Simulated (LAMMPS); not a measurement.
One set-up with several potentials: Cu (fcc), a cell about 110 Å long along the (001) normal with half to two thirds of it melted and the whole then held at 1090 K and zero normal pressure.

The levels:
- EAM-type AlCu.adp: classical MD, pair style adp, file AlCu.adp (LAMMPS); Apostol and Mishin, Phys Rev B 83, 054116 (2011)
- EAM-type AlCu.eam.alloy: classical MD, pair style eam/alloy, file AlCu.eam.alloy (LAMMPS); Cai and Ye, Phys Rev B, 54, 8398-8410 (1996)
- EAM-type CuNi.eam.alloy: classical MD, pair style eam/alloy, file CuNi.eam.alloy (LAMMPS); Onat and Durukanoglu, J Phys Cond Matt, 26, 035404 (2014)
- EAM-type CuZr_mm.eam.fs: classical MD, pair style eam/fs, file CuZr_mm.eam.fs (LAMMPS)
- EAM-type Cu_mishin1.eam.alloy: classical MD, pair style eam/alloy, file Cu_mishin1.eam.alloy (LAMMPS); Mishin, Phys Rev B, 63, 224106 (2001)
- EAM-type Cu_zhou.eam.alloy: classical MD, pair style eam/alloy, file Cu_zhou.eam.alloy (LAMMPS); Zhou et al, Acta Mater, 49, 4005 (2001)
- EAM-type smf7: classical MD, pair style eam, the elements' _smf7.eam files (smf7) (LAMMPS); Foiles, Phys Rev B 32, 7685 (1985)
- MEAM library.meam-Cu: classical MD, pair style meam, file library.meam (library.meam-Cu) (LAMMPS); Baskes, Phys Rev B, 46, 2727-2742 (1992)

```tsv
potential	speed	direction	rough cost (ms per atom and simulated ps)
EAM-type AlCu.adp	95 ± 5 m/s	the crystal grows	1 to 3
EAM-type AlCu.eam.alloy	68 ± 3 m/s	the crystal grows	1 to 3
EAM-type CuNi.eam.alloy	95 ± 7 m/s	the crystal grows	1 to 3
EAM-type CuZr_mm.eam.fs	78 ± 6 m/s	the crystal grows	1 to 3
EAM-type Cu_mishin1.eam.alloy	95 ± 3 m/s	the crystal grows	1 to 3
EAM-type Cu_zhou.eam.alloy	24 ± 1 m/s	the crystal grows	3 to 10
EAM-type smf7	74 ± 6 m/s	the crystal grows	0.3 to 1
MEAM library.meam-Cu	47.3 ± 0.8 m/s	the crystal grows	3 to 10
```

Costs are rough: whole-run CPU time with set-up and analysis, from shared machines, in bands a factor of about three wide.

Caution: the potential MEAM library.meam-Cu is a first-neighbour MEAM set with a 4 Å cutoff, used here without a parameter file and away from the static properties it was fitted to.

The ± values are statistical; the model's systematic error is not in them.
